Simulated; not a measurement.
CdSe under load (space group P6_3mc), PBE with spin-orbit coupling, rigid bands. Condition of this run: hydrostatic pressure of 2.8 GPa (compression positive) (the target of the relaxation). Band gap 0.65 eV, N_c = 5.32e17 cm⁻³ and N_v = 1.83e19 cm⁻³ at 300 K, conductivity masses along x (a = (4.23, 0.00, 0.00) Å; b = (-2.12, 3.66, 0.00) Å; c = (0.00, 0.00, 6.91) Å) of 0.0840 mₑ (electrons) and 0.791 mₑ (holes). Take k_BT = 0.02585 eV.

**Question.** What thermal injection velocity √(2k_BT/πm) limits a ballistic channel along the direction named?

**Answer.** 1.86e7 cm/s for electrons and 6.05e6 cm/s for holes, a ratio of √(m_h/m_e) = 3.07, for dilute carriers.

**Question.** What built-in voltage has an abrupt junction with N_A = 1e17 and N_D = 1e17 cm⁻³, all dopants ionised?

**Answer.** V_bi = E_g/e − (k_BT/e) ln(N_c N_v/(N_A N_D)) = 0.65 − 0.02585 × 6.88 = 0.47 V, for the computed gap.

**Question.** Find the intrinsic carrier density and the intrinsic Fermi level.

**Answer.** n_i = √(N_c N_v) exp(−E_g/2k_BT) = 3.12e18 × exp(−12.57) = 1.1e13 cm⁻³. The level lies (k_BT/2) ln(N_v/N_c) = 46 meV from mid-gap (positive towards the conduction band). Each 0.1 eV added to the gap lowers n_i by a factor of 6.9.

Rigid bands with the computed gap; masses take one relaxation time for all states. Geometry: cell and atoms relaxed with PBEsol.
